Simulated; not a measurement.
Cost and result by functional for the adsorption energy of OH on the 1x1 (10-10) surface of wurtzite ZnO (cut with top plane O + Zn), one in a 2x1 cell, started at the site 'hollow O', in the program (plane waves, PAW). Single points on the PBE structure, on one kind of machine; costs are rough ratios of the slab run's core time (references not counted) to the cheapest single point. r2SCAN's cost holds its higher cutoff (500 against 420 eV). Differences are taken against r2SCAN for comparison alone: no measured value is at hand, so the table doesn't rank accuracy. The points keep PBE's geometry, so the relaxation of a polaron and the settling of charge on one site are left out.

Model: 34-atom slab, 9.4 Å thick at the start under the adsorbate (thin: gaps and levels are the slab's own), 3x4x1 mesh, Fermi-Dirac 0.01 eV, dipole correction, 16 atoms held, the rest relaxed; no symmetry held; spin-polarised, ending with about 0.7 μB a cell, a value that depends on the mesh; orders that need a larger cell were not tried, no spin-orbit, no U, no dispersion correction. The slab shows no gap on its mesh. At the end it is bonded to 2 Zn. In PBE it is, or lies within 0.03 eV of, the lowest of the starts that converged. These notes are the PBE run's. r2SCAN: The program's check for a lower electronic state was not made. Adsorption energies are against H2O(g) − ½ H2(g). A negative adsorption energy means that the adsorbate is more stable on the surface than in its reference.

```tsv
functional	relative cost	adsorption energy (eV)	less r2SCAN (eV)
RPBE	1	1.45	0.10
r2SCAN	3	1.35	0.00
PBE (the relaxed run's value)	–	1.38	0.03
```

The values span 0.10 eV, while the single points' costs differ by a factor of roughly 3. Differences are of unrounded values.

The program is an electronic-structure code.
